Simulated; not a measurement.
Base system: SrHfO3 in the cubic perovskite structure (space group Pm-3m, No. 221; a = 4.106 Å).

The change: cell and atoms relaxed at a pressure of 10 GPa.

Levels (PAW): PBEsol (420 eV, scalar-relativistic without spin-orbit coupling); PBEsol+SOC (420 eV, noncollinear with spin-orbit coupling).

The geometry is relaxed with PBEsol.

| Property | Result |
|---|---|
| PBEsol lowest conduction level above the VBM at special points | Γ 3.81 eV; X 4.44 eV; R 6.40 eV; M 6.87 eV |

Question: How does going to PBEsol+SOC change the valence-band top at Γ, electron mass and lowest conduction level above the VBM at special points?

Answer: The valence-band top at Γ (three highest Kramers pairs, from the VBM) amounts to 0.00, 0.00, -0.33 eV; the electron mass (degenerate bands, along [100]) comes out as 0.32, 0.72 mₑ (at Γ); the lowest conduction level above the VBM at special points changes from Γ 3.81 eV; X 4.44 eV; R 6.40 eV; M 6.87 eV to Γ 3.67 eV; X 4.38 eV; R 6.29 eV; M 6.72 eV.

Single points use the geometry relaxed with PBEsol. Differences between runs with and without spin-orbit coupling are approximate. Spin-orbit coupling, missing from the scalar runs, can matter with Hf. The levels and masses belong to the bands next to the band gap. Load acts through the strain it causes; cell and atoms are relaxed under it. Effective masses come from finite differences of ±0.01 Å⁻¹. Stability against distortions was not tested. No other phases were tried under pressure. Many cubic perovskites are stable only at high temperature; tilts and polar distortions were not tested.
